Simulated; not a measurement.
The parent structure is CuI in the zinc blende structure (space group F-43m, No. 216; a = 6.021 Å).

The other end (x = 1) is CuCl in the zinc blende structure (space group F-43m, No. 216): 19.22 Å³/atom, gap 0.96 eV.

Level of theory: Kohn–Sham DFT with the r2SCAN functional, run with PAW and 500 eV plane waves, without spin-orbit coupling, earlier PAW set.

For the base:

The electron mass is 0.18 mₑ (at Γ) and the band gap comes out as 1.67 eV.

Now apply this change: a fraction x = 0.75 of the I sites is given to Cl, ordered in a cell of 8 atoms (starting symmetry Pmm2) and fully relaxed.

Tabulated Pauling electronegativity and covalent radius: I 2.66, 1.39 Å; Cl 3.16, 1.02 Å.

Starting cell:

```xyz
8
Lattice="0.0000 -2.7691 -2.7691 -5.5382 0.0000 0.0000 0.0000 5.5382 -5.5382" Properties=species:S:1:pos:R:3 pbc="T T T"
Cl    -1.3845     4.1536    -6.9227
I     -4.1536     4.1536    -4.1536
Cl    -1.3845     1.3845    -4.1536
Cl    -4.1536     1.3845    -1.3845
Cu     0.0000     0.0000     0.0000
Cu    -2.7691     2.7691    -5.5382
Cu     0.0000     2.7691    -2.7691
Cu    -2.7691     0.0000    -2.7691
```

Problem. Estimate the effect on the mean first-shell distances, electron mass, mixing energy and band gap.

Solution. The mean first-shell distances comes out as I–Cu 2.569 Å (end compound 2.607 Å), Cl–Cu 2.343 Å (end compound 2.320 Å); the electron mass becomes 0.24 mₑ along a, 0.25 mₑ along b, 0.25 mₑ along c (at Γ) (base: 0.18 mₑ (at Γ)); the mixing energy is +18 meV/atom; the band gap shrinks by 0.614 eV to 1.05 eV.

Each cell is one ordered arrangement of few atoms, which overstates ordering effects compared with a random alloy. With I present, leaving out spin-orbit coupling can change the band edges. Masses are band curvatures over ±0.01 Å⁻¹ around the edge. Stability against distortions was not tested. No Hubbard U is applied. All final runs are without spin polarisation.
